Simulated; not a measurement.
Consider this model of liquid or glassy (it is in mid-quench) IGZO (In$_{10}$Ga$_{10}$Zn$_{10}$O$_{40}$). The frame is taken from the quench, at a set temperature of 1035 K (mean kinetic temperature of the ramp that ends there 1124 K), run with the CHGNet potential and a short-range wall. O atoms were pushed apart under 1.9 Å during the dynamics, to hinder bonds among them. The volume is set by the preparation, not predicted. It is a model cell: composition and starting density were chosen by hand, and all elements were melted together. The stretch lasted under a few ps.

```xyz
70
Lattice="9.8353 0.0000 0.0000 0.0000 9.8353 0.0000 0.0000 0.0000 9.8353" Properties=species:S:1:pos:R:3 pbc="T T T"
In     6.1666     9.1484     5.9544
In     7.1982     6.1499     7.3702
In     6.6557     3.7613     1.7648
In     8.9536     1.5657     6.5929
In     3.7883     4.8577     6.0424
In     2.9832     8.0284     4.3226
In     1.5976     3.1982     8.2347
In     8.7724     4.0092     9.1303
In     0.4003     5.5030     2.2374
In     1.4151     9.3213     7.0190
Ga     4.5575     2.0335     3.8746
Ga     4.0384     7.8802     7.6804
Ga     0.2714     8.6933     2.7461
Ga     0.3556     5.2982     5.5008
Ga     2.0095     2.4302     4.8561
Ga     6.1928     0.6588     0.2198
Ga     7.8342     3.9859     4.8636
Ga     6.0169     6.5619     3.7098
Ga     5.4887     3.4262     8.3231
Ga     7.5933     7.4160     0.7965
Zn     0.1753     6.9431     8.7500
Zn     3.5543     0.8946     8.8175
Zn     9.5222     9.8151     0.1350
Zn     3.3003     8.2067     0.7964
Zn     9.7195     2.4331     2.0188
Zn     3.0674     5.0293     9.4082
Zn     7.4772     1.1110     3.3498
Zn     3.4245     4.3345     2.5333
Zn     8.9198     8.0791     5.2475
Zn     2.6458     0.8985     1.8684
O      5.6573     4.5984     6.7856
O      8.3955     9.4562     6.3910
O      3.8706     5.9146     4.1210
O      8.1603     6.1756     9.2525
O      6.9991     1.5807     1.6817
O      0.9089     3.2654     3.4502
O      3.7806     7.0725     9.3287
O      8.3560     8.8738     3.5115
O      7.1745     6.8264     5.2091
O      0.9103     4.9612     9.0291
O      0.3795     0.5253     1.7429
O      2.3074     8.3919     2.4029
O      5.9888     7.8696     7.6275
O      6.6235     4.1835     9.4032
O      8.3523     2.3694     4.7923
O      9.0790     1.7541     8.7796
O      3.4226     9.7429     7.1283
O      8.5797     4.4406     6.6584
O      1.6837     4.0842     6.1525
O      6.0037     0.9777     4.5646
O      9.1282     5.2145     3.9860
O      3.4761     4.0824     8.0294
O      4.6506     3.1029     2.4526
O      3.7832     2.9998     5.3116
O      4.2764     0.4360     0.8857
O      6.6479     6.5087     1.8842
O      8.7805     3.8545     1.4020
O      7.5771     9.1482     0.1089
O      5.6384     1.6011     8.4820
O      2.3650     5.2899     1.2329
O      6.6244     4.4125     3.6995
O      2.6997     7.1451     6.4956
O      2.2932     1.8828     9.6373
O      1.1622     8.8476     4.6984
O      9.5131     7.3722     1.4485
O      1.2113     1.6063     6.5506
O      5.1426     8.2199     4.2679
O      2.9082     1.1122     3.7883
O      1.1636     8.6021     9.1222
O      9.7975     6.9861     6.7154
```

These are PBE, scalar-relativistic without spin-orbit coupling (plane waves to 420 eV, PAW) values and carry that method's errors. Sampling: the zone centre alone; Fermi-Dirac width 0.1 eV; no spin polarisation.

Q: What static pressure (without the ions' kinetic part) does the frame have on this sampling and cutoff?

A: 0.62 GPa

Q: Give the DFT forces beside those of the CHGNet potential, and the mean absolute difference of the components.

A: 
| atom | Fx | Fy | Fz | Fx CHGNet | Fy CHGNet | Fz CHGNet |
|---|---|---|---|---|---|---|
| In1 | 0.74 | 0.13 | -1.52 | 0.92 | 0.11 | -1.58 |
| In2 | -0.33 | -0.42 | -1.93 | -0.06 | -0.41 | -1.81 |
| In3 | -0.40 | 0.15 | -0.70 | -0.37 | 0.28 | -0.62 |
| In4 | -0.87 | 0.44 | 0.82 | -0.88 | 0.15 | 0.89 |
| In5 | -1.09 | 2.50 | -1.07 | -1.10 | 2.45 | -1.05 |
| In6 | 2.14 | -1.12 | 0.85 | 1.67 | -0.96 | 0.92 |
| In7 | -0.84 | -2.26 | -1.62 | -0.85 | -1.86 | -1.46 |
| In8 | -0.37 | -0.36 | -0.56 | -0.28 | -0.22 | -0.61 |
| In9 | 0.29 | -1.01 | -1.18 | 0.20 | -0.95 | -0.74 |
| In10 | -0.72 | -1.83 | -0.50 | -0.81 | -1.74 | -0.58 |
| Ga11 | 1.13 | -1.68 | 2.53 | 0.84 | -1.55 | 2.34 |
| Ga12 | -0.57 | -0.45 | -0.35 | -0.62 | -0.24 | -0.29 |
| Ga13 | 0.30 | 1.18 | 0.48 | 0.05 | 0.79 | 0.56 |
| Ga14 | -0.27 | 0.29 | 3.19 | -0.27 | 0.37 | 2.38 |
| Ga15 | -1.00 | 0.59 | 0.25 | -0.92 | 0.56 | 0.06 |
| Ga16 | 0.00 | -0.04 | 1.03 | -0.05 | -0.06 | 0.89 |
| Ga17 | 0.18 | 2.95 | 1.68 | 0.37 | 2.79 | 1.32 |
| Ga18 | -0.07 | -0.06 | 0.40 | -0.04 | -0.03 | 0.48 |
| Ga19 | -1.81 | -0.18 | -2.57 | -1.46 | -0.16 | -2.37 |
| Ga20 | 1.87 | 1.12 | -0.93 | 1.78 | 1.09 | -0.84 |
| Zn21 | 0.62 | -0.27 | -0.22 | 0.47 | -0.19 | -0.29 |
| Zn22 | 1.42 | -0.59 | -0.57 | 1.33 | -0.52 | -0.66 |
| Zn23 | -0.37 | 0.01 | -2.17 | -0.52 | 0.01 | -2.23 |
| Zn24 | -0.62 | 0.41 | 0.85 | -0.53 | 0.51 | 0.78 |
| Zn25 | 1.23 | -2.10 | 1.01 | 1.44 | -2.10 | 0.88 |
| Zn26 | -0.47 | 3.60 | 2.49 | -0.44 | 3.55 | 2.41 |
| Zn27 | 1.05 | -1.90 | 1.93 | 1.01 | -1.98 | 2.23 |
| Zn28 | -2.12 | 2.99 | 0.36 | -2.11 | 3.02 | 0.25 |
| Zn29 | 0.22 | -0.95 | -0.83 | 0.12 | -0.92 | -0.81 |
| Zn30 | -0.83 | 0.01 | -0.30 | -0.84 | 0.04 | -0.44 |
| O31 | 2.16 | 0.00 | 1.15 | 1.93 | -0.20 | 1.22 |
| O32 | -1.33 | 0.82 | 0.98 | -1.26 | 0.90 | 1.16 |
| O33 | 0.33 | -0.70 | -0.72 | 0.51 | -0.79 | -0.83 |
| O34 | 0.54 | 1.04 | -0.58 | 0.66 | 0.93 | -0.53 |
| O35 | -0.44 | 1.17 | -1.89 | -0.56 | 1.20 | -2.34 |
| O36 | 1.67 | -0.21 | 0.10 | 1.91 | -0.16 | 0.07 |
| O37 | 0.42 | -0.74 | -0.88 | 0.46 | -0.60 | -0.96 |
| O38 | 0.59 | 0.67 | -0.17 | 0.75 | 0.71 | -0.31 |
| O39 | 0.24 | 0.14 | 0.85 | -0.03 | 0.07 | 0.70 |
| O40 | -1.59 | 0.36 | -0.17 | -1.36 | 0.20 | -0.29 |
| O41 | 0.87 | 1.10 | 1.44 | 0.90 | 1.22 | 1.56 |
| O42 | -0.57 | 0.15 | -1.08 | -0.59 | 0.22 | -1.02 |
| O43 | -1.53 | 0.78 | -0.22 | -1.51 | 0.54 | -0.22 |
| O44 | 0.59 | 0.19 | 2.20 | 0.50 | 0.03 | 1.92 |
| O45 | 0.97 | -3.37 | -0.54 | 0.86 | -3.11 | -0.45 |
| O46 | 0.06 | 1.31 | -0.81 | 0.19 | 1.23 | -0.65 |
| O47 | 1.91 | -0.95 | 1.06 | 1.64 | -1.07 | 1.03 |
| O48 | -0.10 | -0.17 | -0.35 | -0.15 | -0.16 | -0.36 |
| O49 | -1.46 | 1.45 | -1.11 | -1.53 | 1.44 | -0.94 |
| O50 | -1.12 | 0.44 | 0.36 | -1.19 | 0.59 | 0.38 |
| O51 | 1.12 | 1.25 | 0.71 | 1.04 | 0.95 | 0.95 |
| O52 | 2.75 | -1.90 | -0.69 | 2.77 | -2.22 | -1.07 |
| O53 | 1.60 | -0.90 | -1.76 | 1.52 | -1.15 | -1.36 |
| O54 | 0.21 | -1.76 | -1.19 | 0.27 | -1.72 | -1.26 |
| O55 | 1.14 | -1.59 | -1.06 | 1.14 | -1.52 | -0.96 |
| O56 | -2.36 | -1.73 | 2.38 | -2.09 | -1.55 | 2.24 |
| O57 | 0.24 | 1.60 | -0.24 | -0.08 | 1.71 | -0.27 |
| O58 | -0.58 | 0.07 | 0.03 | -0.57 | 0.09 | 0.02 |
| O59 | -0.26 | -0.62 | 0.29 | -0.22 | -0.49 | 0.48 |
| O60 | -0.26 | -0.08 | 2.90 | -0.55 | -0.20 | 3.19 |
| O61 | -2.09 | 1.26 | -0.53 | -2.00 | 1.35 | -0.47 |
| O62 | 1.74 | 0.05 | 0.03 | 1.75 | 0.09 | 0.06 |
| O63 | -1.07 | 0.75 | 1.15 | -1.11 | 0.70 | 1.26 |
| O64 | -1.66 | 0.02 | 0.53 | -1.46 | 0.05 | 0.57 |
| O65 | 0.21 | -0.54 | 0.29 | 0.09 | -0.61 | 0.25 |
| O66 | 0.30 | -0.19 | -0.50 | 0.32 | -0.11 | -0.54 |
| O67 | -0.60 | 0.18 | 0.08 | -0.47 | -0.03 | 0.06 |
| O68 | 0.09 | -0.27 | -0.57 | 0.14 | 0.03 | -0.28 |
| O69 | -0.90 | 0.65 | -1.22 | -0.55 | 0.55 | -1.01 |
| O70 | -0.23 | -0.90 | -1.10 | -0.16 | -0.92 | -1.00 |
(forces in eV/Å)
Mean absolute difference 0.121 eV/Å against an r.m.s. DFT component of 1.19 eV/Å.
